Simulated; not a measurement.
A structure of (SrZrO3)3/(BaZrO3)2 cubic perovskite (001) superlattice on SrZrO3 (SrZrO3 held in this type, which need not be the stable form; untilted and non-polar, as the cell's symmetry holds it, where a distortion can lie lower) off equilibrium:

```
CELL_PARAMETERS angstrom
      4.17207     0.00000     0.00000
      0.00000     4.17207     0.00000
      0.00000     0.00000    21.13249
ATOMIC_POSITIONS crystal
  Sr 0.00000 0.00000 0.00000
  O  0.50000 0.50000 0.00000
  Zr 0.50000 0.50000 0.09871
  O  0.50000 0.00000 0.09871
  O  0.00000 0.50000 0.09871
  Sr 0.00000 0.00000 0.19742
  O  0.50000 0.50000 0.19742
  Zr 0.50000 0.50000 0.29614
  O  0.50000 0.00000 0.29614
  O  0.00000 0.50000 0.29614
  Sr 0.00000 0.00000 0.39485
  O  0.50000 0.50000 0.39485
  Zr 0.50000 0.50000 0.49356
  O  0.50000 0.00000 0.49356
  O  0.00000 0.50000 0.49356
  Ba 0.00000 0.00000 0.59549
  O  0.50000 0.50000 0.59549
  Zr 0.50000 0.50000 0.69742
  O  0.50000 0.00000 0.69742
  O  0.00000 0.50000 0.69742
  Ba 0.00000 0.00000 0.79936
  O  0.50000 0.50000 0.79936
  Zr 0.50000 0.50000 0.90129
  O  0.50000 0.00000 0.90129
  O  0.00000 0.50000 0.90129
```

Computed with PBE (plane waves to 420 eV, PAW). Spin–orbit coupling is left out. Its k-point mesh 6×6×1, Fermi–Dirac width 0.01 eV.

Q: What forces act on the atoms (eV/Å, in the order given), and what is the pressure?

A: 
| atom | Fx | Fy | Fz |
|---|---|---|---|
| Sr1 | 0.000 | 0.000 | -0.044 |
| O2 | 0.000 | 0.000 | -0.122 |
| Zr3 | 0.000 | 0.000 | 0.007 |
| O4 | 0.000 | 0.000 | 0.003 |
| O5 | 0.000 | 0.000 | 0.003 |
| Sr6 | 0.000 | 0.000 | 0.000 |
| O7 | 0.000 | 0.000 | 0.000 |
| Zr8 | 0.000 | 0.000 | -0.007 |
| O9 | 0.000 | 0.000 | -0.003 |
| O10 | 0.000 | 0.000 | -0.003 |
| Sr11 | 0.000 | 0.000 | 0.044 |
| O12 | 0.000 | 0.000 | 0.122 |
| Zr13 | 0.000 | 0.000 | 0.378 |
| O14 | 0.000 | 0.000 | -0.169 |
| O15 | 0.000 | 0.000 | -0.169 |
| Ba16 | 0.000 | 0.000 | 0.036 |
| O17 | 0.000 | 0.000 | 0.103 |
| Zr18 | 0.000 | 0.000 | 0.000 |
| O19 | 0.000 | 0.000 | 0.000 |
| O20 | 0.000 | 0.000 | 0.000 |
| Ba21 | 0.000 | 0.000 | -0.036 |
| O22 | 0.000 | 0.000 | -0.103 |
| Zr23 | 0.000 | 0.000 | -0.378 |
| O24 | 0.000 | 0.000 | 0.169 |
| O25 | 0.000 | 0.000 | 0.169 |

Pressure: 0.55 GPa.
